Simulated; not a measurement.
## Ladder of methods for the bulk modulus of A15 Nb3Sn (cubic form, which distorts at low temperature)

Reference value: 165 GPa (measured, 4 K, no zero-point or thermal correction; as tabulated in Lu and Klein (1997), arXiv:cond-mat/9704251).

Question: What do LDA, PBE, PBEsol, PBEsol+SOC, r²SCAN, r²SCAN+SOC, HSE06 give, and how far is each from the reference?

Answer: 
```tsv
level (code)	value (GPa)	cell (Å³/atom)	difference (%)
LDA	185	17.79	+12.1
PBE	162	18.81	-1.8
PBEsol	176	18.18	+6.7
PBEsol+SOC	176	18.17	+6.7
r²SCAN	170	18.66	+3.0
r²SCAN+SOC	170	18.65	+3.0
HSE06	177	18.43	+7.3
```

With a margin of 5.3 % (twice that across the reference) picked here for doubts on the reference and the settings, and for temperature and zero-point motion, there is no full ranking, but r²SCAN, with or without SOC, lies closer to the reference than LDA. Within 15 %: LDA, PBE, PBEsol, PBEsol+SOC, r²SCAN, r²SCAN+SOC, HSE06. The lowest first-principles rung that does so: DFT without exact exchange (LDA, PBE, PBEsol, PBEsol+SOC, r²SCAN, r²SCAN+SOC).

The reference has no zero-point or thermal correction, while the calculations are for a static lattice, so the differences are not the levels' errors alone.  LDA, PBE, PBEsol, PBEsol+SOC, r²SCAN, r²SCAN+SOC, HSE06: symmetry holds this phase in the static calculation, where it need not be a minimum. HSE06: the run has no spin polarisation, so it can have missed a magnetic state. Each level is taken at its own relaxed cell. Cutoffs and k meshes differ between the levels. The program's density-functional and Hartree–Fock values are scalar-relativistic unless marked +SOC, with PAW data made under PBE.

Differences are worked out from the printed values.

The program is a first-principles code.
